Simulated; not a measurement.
The reference is ZrC in the rock salt structure (space group Fm-3m, No. 225; a = 4.709 Å; relaxed with 0.1 eV smearing). Axes: x, y, z lie along the cube axes.

All numbers come from plane-wave PAW DFT at the PBE level (unnamed code 420 eV), scalar-relativistic without spin-orbit coupling.

Before the change:

The pressure is 0.0 GPa and the shortest interatomic distance is 2.354 Å.

It is then changed as follows: biaxial strain −2.50 %, plane normal [001], relaxed out of plane (Cartesian); in-plane vectors clamped, the third vector and the atoms free.

**Question.** Estimate the effect on the pressure.

**Answer.** The pressure (mean of the normal stresses, compression positive) goes from zero to 10.0 GPa.

**Question.** How does this affect the shortest interatomic distance?

**Answer.** The shortest interatomic distance shrinks by 0.0589 Å to 2.296 Å.

Stability against distortions was not tested. All final runs are without spin polarisation.
